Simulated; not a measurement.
Results of PBE-D3(BJ) (plane waves, PAW) for LiAlO2 (R-3m, No. 166, 4 atoms in the cell; start mp-8001; a measured phase of this formula has another space group).

Run with plane-wave cutoff 500 eV, 16×16×16 k mesh, Fermi–Dirac smearing 0.05 eV, scalar-relativistic PAW data made under PBE.

Cell (relaxed at this level):

```yaml
crystal:
  lattice:
    - [1.39967, 0.80810, 4.69996]
    - [-1.39967, 0.80810, 4.69996]
    - [0.00000, -1.61619, 4.69996]
  atoms:
    - { symbol: Li, position: [0.00000, 0.00000, 0.00000] }
    - { symbol: Al, position: [0.50000, 0.50000, 0.50000] }
    - { symbol: O, position: [0.23951, 0.23951, 0.23951] }
    - { symbol: O, position: [0.76049, 0.76049, 0.76049] }
```

**Question.** Predict the band gap.

**Answer.** 
band gap: 6.53 eV (on the SCF k mesh)

Note: the relaxation could not lower the start's symmetry, so the cell can be a saddle point above a distorted one.

The computed numbers hold no vibrational or temperature effects.

The result took around 50 core-seconds (rough).

A start named mp-… is a Materials Project structure, which need not be a measured phase.
